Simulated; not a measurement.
## Antifluorite Li2Te

All values below come from HSE06+SOC (PAW).

Settings: plane-wave cutoff 460 eV, 6×6×6 k mesh, Fermi–Dirac smearing 0.01 eV, PAW data made under PBE.

Cell: measured lattice: a = 6.5168 Å, b = 6.5168 Å, c = 6.5168 Å, α = 90.00°, β = 90.00°, γ = 90.00°.

- band gap = 2.91 eV (on the SCF k mesh) (indirect)
- smallest direct gap on the k points sampled = 3.69 eV

Note: cell and atoms aren't relaxed at this level (pressure -0.4 GPa).
